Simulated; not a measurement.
## A computed series for Cd: thickness series

The parent structure is Cd in the hcp (Mg type) structure (space group P6_3/mmc, No. 194; a = 2.962 Å, c = 5.798 Å; a metal, its close-packed atomic planes stacked along the Cartesian z axis). Axes: x lies along a and z along c of the hexagonal cell.

Free-standing slabs (1 atom(s) a layer) normal to the z axis with 15 Å of vacuum; in-plane cell held at bulk.

The values are results of plane-wave PAW DFT at the r2SCAN level (unnamed code 500 eV), no spin-orbit coupling, not measurements.

Notes on the quantities. excess energy per area of both faces: slab less bulk energy over the cell's area: twice a surface energy; uncertain by up to 0.1 J/m²; layer's space group: with vacuum.

| variant | thickness between the outermost nuclei | excess energy per area of both faces | layer's space group |
|---|---|---|---|
| 1 layer | – | – | P6/mmm (No. 191) |
| 2 layers | 2.92 Å | ___ | P-3m1 (No. 164) |
| 3 layers | 5.66 Å | 0.5 J/m² | P-6m2 (No. 187) |
| 4 layers | 8.40 Å | 0.6 J/m² | P-3m1 (No. 164) |
| 5 layers | 11.38 Å | 0.6 J/m² | P-6m2 (No. 187) |
| 6 layers | 14.34 Å | 0.6 J/m² | P-3m1 (No. 164) |
| 7 layers | 17.16 Å | 0.5 J/m² | P-6m2 (No. 187) |

Q: Complete the table.

A: 
- 2 layers, excess energy per area of both faces: 0.64 J/m²

Slab and bulk use different k-meshes, which limits the precision of the excess energy. No phonon test of stability was made. No dispersion term is included.
